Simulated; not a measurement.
# A computed series for SnTe: response to strain

The parent structure is SnTe in the rock salt structure (space group Fm-3m, No. 225; a = 6.370 Å). Axes: x, y, z lie along the cube axes.

Strains are applied to the cell and any free atomic positions relax; under biaxial strain the out-of-plane vector relaxes too; under stress the whole cell relaxes.

The values are results of an electronic-structure code, r2SCAN, PAW, cutoff 500 eV, without spin-orbit coupling, not measurements.

Notes on the quantities. energy relative to the base: free energy F.

```json
[
 {"case": "base", "space group": "Fm-3m (No. 225)", "band gap": "0.13 eV", "energy relative to the base": "0 meV/atom"},
 {"case": "biaxial strain −3.24 %, plane normal [111], relaxed out of plane", "space group": "R-3m (No. 166)", "band gap": "zero", "energy relative to the base": "+15 meV/atom"},
 {"case": "biaxial strain +0.63 %, plane normal [111], relaxed out of plane", "space group": "R-3m (No. 166)", "band gap": "0.06 eV", "energy relative to the base": "+0.6 meV/atom"},
 {"case": "isotropic strain +1.72 %", "space group": "Fm-3m (No. 225)", "band gap": "0.28 eV", "energy relative to the base": "?"},
 {"case": "isotropic strain +2.01 %", "space group": "Fm-3m (No. 225)", "band gap": "?", "energy relative to the base": "+15 meV/atom"},
 {"case": "uniaxial strain ε_yy = −2.32 %", "space group": "I4/mmm (No. 139)", "band gap": "zero", "energy relative to the base": "+7.5 meV/atom"},
 {"case": "uniaxial strain ε_yy = −0.85 %", "space group": "I4/mmm (No. 139)", "band gap": "0.10 eV", "energy relative to the base": "+1.0 meV/atom"},
 {"case": "uniaxial strain ε_yy = −0.13 %", "space group": "I4/mmm (No. 139)", "band gap": "0.13 eV", "energy relative to the base": "0.0 meV/atom"},
 {"case": "tensor shear ε_xz = +1.43 %", "space group": "Immm (No. 71)", "band gap": "zero", "energy relative to the base": "?"},
 {"case": "uniaxial stress, 1 GPa compression along z", "space group": "I4/mmm (No. 139)", "band gap": "0.10 eV", "energy relative to the base": "+0.7 meV/atom"}
]
```

**Question.** Some entries are withheld; estimate them.

**Answer.** 
- isotropic strain +1.72 %, energy relative to the base: +11 meV/atom
- isotropic strain +2.01 %, band gap: 0.30 eV
- tensor shear ε_xz = +1.43 %, energy relative to the base: +1.5 meV/atom

Spin-orbit coupling, missing from these runs, matters here: real SnTe has an inverted gap at L, so its gap can respond to strain with the opposite sign. Symmetry holds the atoms at centrosymmetric sites in every case, so the polar distortion to which SnTe tends, more so when expanded, is left out. All final runs are without spin polarisation. The zero or small gap of SnTe can change with the level of theory.
